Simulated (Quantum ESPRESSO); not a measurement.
Worked example: self-consistent single point of a sheet of TiTe₂ (3 atoms in the cell) in Quantum ESPRESSO

Level of theory: PBE, PseudoDojo standard norm-conserving (PBE) pseudopotentials (plane waves; Quantum ESPRESSO 7.5).

Input:

```fortran
&control
    calculation = 'scf',
    outdir = './tmp',
    pseudo_dir = './',
    tprnfor = .true.,
    tstress = .true.,
/
&system
    ibrav = 4,
    celldm(1) = 7.20196015,
    celldm(3) = 4.5054106645,
    nat = 3,
    ntyp = 2,
    ecutwfc = 85,
    occupations = 'smearing',
    smearing = 'gaussian',
    degauss = 0.0073499,
/
&electrons
    conv_thr = 1.0d-10,
    mixing_beta = 0.3,
/
ATOMIC_SPECIES
Ti    47.8670  Ti.upf
Te   127.6000  Te.upf
ATOMIC_POSITIONS crystal
Ti    0.00000000    0.00000000    0.50000000
Te    0.33333333    0.66666667    0.59232700
Te    0.66666667    0.33333333    0.40767300
K_POINTS automatic
7 7 1  0 0 0
```

The program printed (abridged):

```
     G-vector sticks info
     --------------------
     sticks:   dense  smooth     PW     G-vecs:    dense   smooth      PW
     Sum        1213    1213    349               154127   154127   22757

     bravais-lattice index     =            4
     lattice parameter (alat)  =       7.2020  a.u.
     unit-cell volume          =    1457.5288 (a.u.)^3
     number of atoms/cell      =            3
     number of atomic types    =            2
     number of electrons       =        44.00
     number of Kohn-Sham states=           26
     kinetic-energy cutoff     =      85.0000  Ry
     charge density cutoff     =     340.0000  Ry
     scf convergence threshold =      1.0E-10
     mixing beta               =       0.3000
     number of iterations used =            8  plain     mixing
     Exchange-correlation= PBE
                           (   1   4   3   4   0   0   0)

     crystal axes: (cart. coord. in units of alat)
               a(1) = (   1.000000   0.000000   0.000000 )
               a(2) = (  -0.500000   0.866025   0.000000 )
               a(3) = (   0.000000   0.000000   4.505411 )

     reciprocal axes: (cart. coord. in units 2 pi/alat)
               b(1) = (  1.000000  0.577350 -0.000000 )
               b(2) = (  0.000000  1.154701  0.000000 )
               b(3) = (  0.000000 -0.000000  0.221955 )

     ./Ti.upf
     Pseudo is Norm-conserving + core correction, Zval = 12.0
     Using radial grid of 1586 points,  6 beta functions with:

     ./Te.upf
     Pseudo is Norm-conserving + core correction, Zval = 16.0
     Using radial grid of 1294 points,  9 beta functions with:

     atomic species   valence    mass     pseudopotential
     Ti               12.00    47.86700     Ti( 1.00)
     Te               16.00   127.60000     Te( 1.00)

     12 Sym. Ops., with inversion, found

   Cartesian axes

     site n.     atom                  positions (alat units)
         1        Ti     tau(   1) = (   0.0000000   0.0000000   2.2527053  )
         2        Te     tau(   2) = (  -0.0000000   0.5773503   2.6686764  )
         3        Te     tau(   3) = (   0.5000000   0.2886751   1.8367343  )

     number of k points=     8  Gaussian smearing, width (Ry)=  0.0073
                       cart. coord. in units 2pi/alat
        k(    1) = (   0.0000000   0.0000000   0.0000000), wk =   0.0408163
        k(    2) = (   0.0000000   0.1649572   0.0000000), wk =   0.2448980
        k(    3) = (   0.0000000   0.3299144   0.0000000), wk =   0.2448980
   [... 5 lines left out ...]

     Dense  grid:   154127 G-vectors     FFT dimensions: (  45,  45, 192)

     Initial potential from superposition of free atoms

     starting charge      43.9980, renormalised to      44.0000

     negative rho (up, down):  3.317E-05 0.000E+00

     Self-consistent Calculation

     iteration #  1     ecut=    85.00 Ry     beta= 0.30
     Davidson diagonalization with overlap
     ethr =  1.00E-02,  avg # of iterations =  2.0

     Threshold (ethr) on eigenvalues was too large:
     Diagonalizing with lowered threshold

     Davidson diagonalization with overlap
     ethr =  1.22E-04,  avg # of iterations =  4.5

     negative rho (up, down):  2.161E-05 0.000E+00

     total energy              =    -537.98070491 Ry
     estimated scf accuracy    <       0.09714424 Ry

     iteration #  2     ecut=    85.00 Ry     beta= 0.30
     Davidson diagonalization with overlap
     ethr =  2.21E-04,  avg # of iterations =  2.0

     negative rho (up, down):  1.586E-05 0.000E+00

     total energy              =    -537.98787354 Ry
     estimated scf accuracy    <       0.04247992 Ry

     iteration #  3     ecut=    85.00 Ry     beta= 0.30
     Davidson diagonalization with overlap
     ethr =  9.65E-05,  avg # of iterations =  2.0

     negative rho (up, down):  8.237E-06 0.000E+00

     total energy              =    -537.99297090 Ry
     estimated scf accuracy    <       0.01310133 Ry

   [... 8 blocks of this kind left out ...]

     iteration # 12     ecut=    85.00 Ry     beta= 0.30
     Davidson diagonalization with overlap
     ethr =  2.90E-11,  avg # of iterations =  5.0

     total energy              =    -537.99416732 Ry
     estimated scf accuracy    <          2.3E-10 Ry

     iteration # 13     ecut=    85.00 Ry     beta= 0.30
     Davidson diagonalization with overlap
     ethr =  5.29E-13,  avg # of iterations =  4.5

     End of self-consistent calculation

          k = 0.0000 0.0000 0.0000 ( 19271 PWs)   bands (ev):

   -56.7480 -35.6704 -35.6704 -35.6610 -35.6610 -35.6239 -35.6239 -35.6232
   -35.6232 -35.6043 -35.6039 -33.0027 -32.9970 -32.9970 -11.4219 -10.2432
    -3.4160  -1.2559  -1.2559  -0.2188   1.0297   1.0297   1.4849   1.6556
     1.6556   4.3764

          k = 0.0000 0.1650 0.0000 ( 19329 PWs)   bands (ev):

   -56.7476 -35.6686 -35.6685 -35.6624 -35.6596 -35.6263 -35.6260 -35.6221
   -35.6217 -35.6035 -35.6028 -33.0073 -32.9987 -32.9984 -11.2037 -10.1330
    -3.1789  -1.9012  -1.2062  -0.2342   0.1881   0.4468   1.1761   2.0283
     2.0388   3.4051

   [... 6 blocks of this kind left out ...]

     the Fermi energy is     0.7523 ev

!    total energy              =    -537.99416732 Ry
     estimated scf accuracy    <          9.7E-11 Ry
     smearing contrib. (-TS)   =      -0.00050319 Ry
     internal energy E=F+TS    =    -537.99366413 Ry

     The total energy is F=E-TS. E is the sum of the following terms:
     one-electron contribution =   -1692.77948958 Ry
     hartree contribution      =     846.45632557 Ry
     xc contribution           =    -115.79294716 Ry
     ewald contribution        =     424.12244704 Ry

     convergence has been achieved in  13 iterations

     Forces acting on atoms (cartesian axes, Ry/au):

     atom    1 type  1   force =     0.00000000    0.00000000    0.00000000
     atom    2 type  2   force =     0.00000000   -0.00000000    0.04457345
     atom    3 type  2   force =    -0.00000000    0.00000000   -0.04457345

     Total force =     0.063036     Total SCF correction =     0.000029

          total   stress  (Ry/bohr**3)                   (kbar)     P=       16.72
   0.00007912   0.00000000   0.00000000           11.64        0.00        0.00
   0.00000000   0.00007912   0.00000000            0.00       11.64        0.00
   0.00000000   0.00000000   0.00018281            0.00        0.00       26.89

   JOB DONE.
```

The run converged in 13 iterations.

The starting cell was generated: these elements placed on a structure prototype, without a prior relaxation; it need not be a known phase or ordering of this composition. Its lattice was rescaled in the plane by a random factor within 2.5 % of one. Spin polarisation is off, so a magnetic state, if there is one, cannot be reached. Forces in this geometry exceed 1 eV/Å.

Cost on one core of a shared machine: roughly 2 min.
